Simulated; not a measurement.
Start of a relaxation of (Ga,In)As alloy cell GaInAs2 (zinc blende start), prepared with a machine-learned potential:

```yaml
crystal:
  lattice:
    - [-5.97717, 5.97702, 5.97678]
    - [5.97722, -5.97701, 5.97681]
    - [5.97738, 5.97722, -5.97677]
  atoms:
    - { symbol: Ga, position: [0.99820, 0.25128, 0.74891] }
    - { symbol: Ga, position: [0.00377, 0.50020, 0.50020] }
    - { symbol: In, position: [0.00678, 0.74627, 0.25367] }
    - { symbol: Ga, position: [0.24997, 0.99779, 0.74923] }
    - { symbol: In, position: [0.99925, 0.00420, 0.99919] }
    - { symbol: Ga, position: [0.25103, 0.25430, 0.50327] }
    - { symbol: Ga, position: [0.24656, 0.49860, 0.25037] }
    - { symbol: Ga, position: [0.49604, 0.74614, 0.74770] }
    - { symbol: In, position: [0.24507, 0.74182, 0.98856] }
    - { symbol: In, position: [0.50293, 0.00371, 0.51148] }
    - { symbol: In, position: [0.50062, 0.25738, 0.25058] }
    - { symbol: Ga, position: [0.74460, 0.49406, 0.74726] }
    - { symbol: In, position: [0.49227, 0.49149, 0.98858] }
    - { symbol: In, position: [0.75062, 0.74980, 0.50805] }
    - { symbol: In, position: [0.76063, 0.01122, 0.25307] }
    - { symbol: Ga, position: [0.75268, 0.25234, 0.00016] }
    - { symbol: As, position: [0.23710, 0.48630, 0.00043] }
    - { symbol: As, position: [0.24973, 0.74956, 0.73551] }
    - { symbol: As, position: [0.25036, 0.01475, 0.51311] }
    - { symbol: As, position: [0.50097, 0.23695, 0.98669] }
    - { symbol: As, position: [0.24892, 0.26184, 0.26306] }
    - { symbol: As, position: [0.50009, 0.50075, 0.73743] }
    - { symbol: As, position: [0.48648, 0.73725, 0.49998] }
    - { symbol: As, position: [0.73573, 0.99903, 0.98371] }
    - { symbol: As, position: [0.49841, 0.99938, 0.25068] }
    - { symbol: As, position: [0.76356, 0.26238, 0.76298] }
    - { symbol: As, position: [0.76534, 0.49939, 0.51357] }
    - { symbol: As, position: [0.98551, 0.73768, 0.98628] }
    - { symbol: As, position: [0.74851, 0.74818, 0.24908] }
    - { symbol: As, position: [0.01385, 0.01453, 0.75067] }
    - { symbol: As, position: [0.01547, 0.26589, 0.51599] }
    - { symbol: As, position: [0.99894, 0.48554, 0.25059] }
```

Calculation: PBE (plane waves to 420 eV, PAW). Spin–orbit coupling is left out. Its k-point mesh 3×3×3, Fermi–Dirac width 0.01 eV.

Held fixed: nothing of the cell; free forces relaxed under 0.03 eV/Å.

Task: What does it relax into, and how much energy is released?

Result: The energy falls by 0.074 eV, and the end has space group P1.

```yaml
crystal:
  lattice:
    - [-5.96156, 5.96247, 5.96744]
    - [5.96402, -5.96247, 5.96990]
    - [5.96532, 5.96623, -5.96744]
  atoms:
    - { symbol: Ga, position: [0.00500, 0.25601, 0.75536] }
    - { symbol: Ga, position: [0.00648, 0.50025, 0.50301] }
    - { symbol: In, position: [0.00144, 0.74570, 0.25224] }
    - { symbol: Ga, position: [0.25328, 0.00223, 0.74674] }
    - { symbol: In, position: [0.99767, 0.00359, 0.99746] }
    - { symbol: Ga, position: [0.25346, 0.26030, 0.50797] }
    - { symbol: Ga, position: [0.24200, 0.49358, 0.25292] }
    - { symbol: Ga, position: [0.49280, 0.74564, 0.74098] }
    - { symbol: In, position: [0.24331, 0.74109, 0.98916] }
    - { symbol: In, position: [0.50193, 0.00407, 0.50972] }
    - { symbol: In, position: [0.50224, 0.25371, 0.25202] }
    - { symbol: Ga, position: [0.75017, 0.49714, 0.74866] }
    - { symbol: In, position: [0.49395, 0.49220, 0.99019] }
    - { symbol: In, position: [0.75232, 0.75000, 0.50626] }
    - { symbol: In, position: [0.75650, 0.00899, 0.25201] }
    - { symbol: Ga, position: [0.75067, 0.24765, 0.99630] }
    - { symbol: As, position: [0.24049, 0.48838, 0.00566] }
    - { symbol: As, position: [0.24897, 0.75049, 0.73502] }
    - { symbol: As, position: [0.24926, 0.01558, 0.50938] }
    - { symbol: As, position: [0.50215, 0.23787, 0.98822] }
    - { symbol: As, position: [0.24869, 0.25835, 0.26320] }
    - { symbol: As, position: [0.50278, 0.50344, 0.73912] }
    - { symbol: As, position: [0.48588, 0.73694, 0.49604] }
    - { symbol: As, position: [0.73344, 0.99597, 0.98150] }
    - { symbol: As, position: [0.49612, 0.99639, 0.24981] }
    - { symbol: As, position: [0.76428, 0.26197, 0.76265] }
    - { symbol: As, position: [0.76685, 0.49961, 0.51301] }
    - { symbol: As, position: [0.98678, 0.74027, 0.98877] }
    - { symbol: As, position: [0.74624, 0.74798, 0.24821] }
    - { symbol: As, position: [0.01476, 0.01491, 0.75069] }
    - { symbol: As, position: [0.01539, 0.26626, 0.51755] }
    - { symbol: As, position: [0.99470, 0.48346, 0.25017] }
```
